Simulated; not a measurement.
The parent structure is Sn (space group I4_1/amd, No. 141; a = 5.949 Å, c = 3.214 Å; relaxed with 0.1 eV smearing). Axes: x, y, z lie along a, b, c of the conventional cell.

The values are results of Kohn–Sham DFT with the PBE functional, run with PAW and 420 eV plane waves, no SOC, not measurements.

The change: strain tensor (xx, yy, zz, yz, xz, xy) = (−0.28, −1.48, −0.97, −1.07, −0.58, +1.55) %; the atoms relax in the strained cell.

**Question.** What happens to the stress and energy relative to the base?

**Answer.** The stress (xx, yy, zz, yz, xz, xy; compression positive) comes out as (1.4, 1.5, 1.4, 0.4, 0.2, -0.7) GPa; the energy grows by 6.3 meV/atom.

Stability against distortions was not tested.
